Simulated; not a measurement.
SnO2: axis ratio against pressure

SnO2 (rutile, P4_2/mnm, 12.578 Å³/atom at rest, c along z) under hydrostatic pressure, with the cell free. PBE in a plane-wave DFT program (PAW, default set), 420 eV, 7×7×10 Γ-centred mesh, Fermi-Dirac smearing 0.05 eV; ions are relaxed within the symmetry of each cell.

Here P stands for pressure and y for c/a.

```
pressure (GPa)    c/a
--------------  -----
-2.0            0.669
-1.0            0.670
0.0             0.671
0.9             0.672
2.1             0.673
4.5             0.675
15.0                ?
```

Fit y of the 6 rows that show it with a straight line. Means: P 0.75000, y 0.6717. About the means, the sum of products is 0.025100 and the sum of squares of P is 27.095; the slope is their ratio. Least squares gives y = 0.6710 + 0.00093·P. Residuals (row less fit): -0.0001, -0.0001, 0.0000, 0.0002, 0.0000, -0.0002; standard error 0.0001 (degrees of freedom: 4).

Problem. What does the fit predict for y at P = 15.0, and how far is the calculated value from it?

Solution. y = 0.6710 + 0.00093 × 15.0 = 0.6850. The calculation gives 0.682, 0.0030 below the prediction (23.1 % of the range of y in the table). The row lies outside the fitted rows, so this is an extrapolation. The fitted rows' residuals are smaller than the table's rounding, so they can't show whether the law curves.

One order more, fitted to all 8 runs of the series, follows each within 0.001, so the miss is the next term of a smooth law. Other structures, which can take over under pressure, weren't tried. Rows are the converged runs of the series near zero and its far end; series whose fitted rows scatter by over a few per cent of the range, as at a crossing or softening among them, aren't shown in this form. Most that stay on the fit to the last digits aren't either.
